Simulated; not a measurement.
H on the 1x1 (0001) surface of hcp Y, one in a 1x1 cell, energies for each (11.6 Å²). Energies are against ½ H2(g), without zero-point or thermal terms; each row is named by its start.

All values below come from PBE (plane waves to 420 eV, PAW).

Slab: 5 atoms, 8.4 Å thick at the start under the adsorbate (thin: gaps and levels are the slab's own); k 10x10x1, smearing 0.1 eV, dipole-corrected; 2 atoms held, the rest relaxed; each run with such symmetry as its start has; no spin, no spin-orbit, no U, no dispersion correction.

A negative adsorption energy means that the adsorbate is more stable on the surface than in its reference. Starts that drift may end in the same place. Heights count from the host atoms within 0.3 Å of the top one.

```json
[
 {"starting site": "top Y", "E_ads (eV)": "0.50", "height (Å)": "1.98", "nearest host atom (Å)": "Y 1.98", "bonded to": "Y", "Δ work function (eV)": "3.27", "lateral drift (Å)": "0.0"},
 {"starting site": "hollow Y-Y-Y", "E_ads (eV)": "-0.92", "height (Å)": "1.00", "nearest host atom (Å)": "Y 2.34", "bonded to": "3 Y", "Δ work function (eV)": "0.20", "lateral drift (Å)": "0.0"},
 {"starting site": "hollow Y-Y-Y over Y at depth 2.8 Å", "E_ads (eV)": "-0.90", "height (Å)": "0.97", "nearest host atom (Å)": "Y 2.32", "bonded to": "3 Y", "Δ work function (eV)": "0.20", "lateral drift (Å)": "0.0"},
 {"starting site": "bridge Y-Y (span 3.7 Å)", "E_ads (eV)": "-0.92", "height (Å)": "1.00", "nearest host atom (Å)": "Y 2.34", "bonded to": "3 Y", "Δ work function (eV)": "0.20", "lateral drift (Å)": "1.1"}
]
```
